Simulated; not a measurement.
A structure of C 3C slid on a shuffle plane off equilibrium:

```xyz
12
Lattice="2.5255 0.0000 0.0000 -1.2627 2.1871 0.0000 0.0000 2.5516 12.3722" Properties=species:S:1:pos:R:3 pbc="T T T"
C      0.0000     0.0000     0.0000
C      0.0000     0.0000     1.5465
C      0.0000     1.4581     2.0620
C      0.0000     1.4581     3.6086
C      0.0000     2.9162     4.1241
C      0.0000     2.9162     5.6706
C      0.0000     0.0000     6.1861
C      0.0000     0.0000     7.7326
C      0.0000     1.4581     8.2481
C      0.0000     1.4581     9.7947
C      0.0000     2.9162    10.3102
C      0.0000     5.4678    11.8567
```

The numbers are results of PBE (plane waves to 420 eV, PAW), not measurements. Scalar-relativistic, without spin–orbit coupling. Its k-point mesh 9×9×2, Fermi–Dirac width 0.01 eV.

### Question
What forces act on the atoms (eV/Å, in the order given)?

### Answer
| atom | Fx | Fy | Fz |
|---|---|---|---|
| C1 | 0.000 | -0.860 | 0.300 |
| C2 | 0.000 | -0.567 | 0.719 |
| C3 | 0.000 | -0.026 | -0.083 |
| C4 | 0.000 | -0.040 | 0.066 |
| C5 | 0.000 | 0.003 | -0.043 |
| C6 | 0.000 | -0.003 | 0.043 |
| C7 | 0.000 | 0.040 | -0.066 |
| C8 | 0.000 | 0.026 | 0.083 |
| C9 | 0.000 | 0.567 | -0.719 |
| C10 | 0.000 | 0.860 | -0.300 |
| C11 | 0.000 | 1.785 | -4.244 |
| C12 | 0.000 | -1.785 | 4.244 |
